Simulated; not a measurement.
Consider Au in the fcc (Cu type) structure (space group Fm-3m, No. 225).

```xyz
1
Lattice="0.0000 2.0417 2.0417 2.0417 0.0000 2.0417 2.0417 2.0417 0.0000" Properties=species:S:1:pos:R:3 pbc="T T T"
Au     0.0000     0.0000     0.0000
```

Computed with PBEsol, PAW, 420 eV (no spin-orbit coupling).

One change was made to it. Results:

```
quantity                              base        after
-----------------------------  -----------  -----------
shortest interatomic distance      2.887 Å      2.862 Å
density                        19.21 g/cm³  19.73 g/cm³
band gap                              zero         zero
```

Task: Name the change that was made.
(A) P = −2 GPa
(B) P = 3 GPa
(C) P = 7.5 GPa
(D) P = 0.7 GPa
(E) P = 5 GPa

Result: E, P = 5 GPa. For comparison, the shortest interatomic distance in the other runs: P = 3 GPa gives 2.872 Å; P = 0.7 GPa gives 2.884 Å; P = −2 GPa gives 2.899 Å; P = 7.5 GPa gives 2.851 Å.

No symmetry-breaking start was tried, so stability is untested.
